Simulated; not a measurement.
# MgSe: pressure series

The reference is MgSe in the rock salt structure (space group Fm-3m, No. 225).

```cif
data_MgSe
_chemical_formula_sum 'Mg1 Se1'
_space_group_name_H-M_alt 'P 1'
_space_group_IT_number 1
_cell_length_a 3.81222
_cell_length_b 3.81222
_cell_length_c 3.81222
_cell_angle_alpha 60.000
_cell_angle_beta 60.000
_cell_angle_gamma 60.000
loop_
_space_group_symop_operation_xyz
  'x, y, z'
loop_
_atom_site_label
_atom_site_type_symbol
_atom_site_fract_x
_atom_site_fract_y
_atom_site_fract_z
_atom_site_occupancy
Mg1 Mg 0.00000 0.00000 0.00000 1
Se1 Se 0.50000 0.50000 0.50000 1
```

Cell and atoms are relaxed at each pressure.

Level of theory: LDA, PAW, cutoff 420 eV, no spin-orbit coupling.

```tsv
pressure (GPa)	volume per atom (Å³/atom)
-2	20.203
-1	19.884
0	19.588
0.9	19.342
2.1	19.037
4.5	?
9	17.638
15	16.742
22.5	15.864
```

Q: Fit the third-order Birch–Murnaghan form P(V) = (3B₀/2)[(V₀/V)^(7/3) − (V₀/V)^(5/3)]·[1 + (3/4)(B₀′ − 4)((V₀/V)^(2/3) − 1)] (squares taken in P) to the rows shown and predict the withheld row.

A: Least squares on the printed values gives V₀ = 19.589 Å³/atom, B₀ = 69.2 GPa, B₀′ = 4.1; this predicts 18.489 Å³/atom, and the run gives 18.488 Å³/atom, in agreement.

Load acts through the strain it causes; cell and atoms are relaxed under it. No phonon test of stability was made. No other phases were tried under pressure.
